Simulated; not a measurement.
## Enthalpy of formation of BeS (model structure, started from the CsCl type, Pm-3m, No. 221, 2 atoms in the cell) at several levels of theory

No measured value is used here.

```
level (code)         value (eV/atom)
-------------------  ---------------
PBE                   0.447
PBEsol                0.318
PBE-D3(BJ)            0.382
```

Each level is taken at its own relaxed cell. The program's density-functional and Hartree–Fock values are scalar-relativistic unless marked +SOC, with PAW data made under PBE.

A model structure was made by putting elements into a prototype or built by hand; it is no filed structure, need not be a known phase, and can be a saddle point held by its symmetry.

The program is a quantum-chemistry and plane-wave code.
